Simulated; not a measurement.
SrO (rock salt), {100} plane, cut in the gap of 2.60 Å between OSr and OSr layers, slip along 1/2<110>. One fault in a tilted cell, atoms relaxed along the normal alone, height held. The relaxation kept the symmetry of its start, so a lower minimum of less symmetry isn't excluded. Γ-centred 7×7×2 mesh, Fermi-Dirac smearing of 0.05 eV. On the geometry relaxed with PBE (plane waves, PAW), PBE's highest fault energy of the shifts 1/6, 1/3, 1/2 and 2/3 is 1.15 J/m². No spin-orbit coupling.

Q: What does r2SCAN give on the same geometry, and which way does PBE differ? What does the single point cost against one with a GGA (PBEsol)?

A: 1.20 J/m²: PBE lies below it by 4 %. The others differ from it by -8 % (LDA), -7 % (PBEsol). A single point costs roughly 2 times PBEsol's, part of it from the higher plane-wave cutoff (500 eV against 420 eV). r2SCAN is a yardstick, not the exact value, and runs at PBE's lattice, where the bulk stands at -6.7 GPa in LDA, -3.6 GPa in PBEsol, -1.8 GPa in r2SCAN.
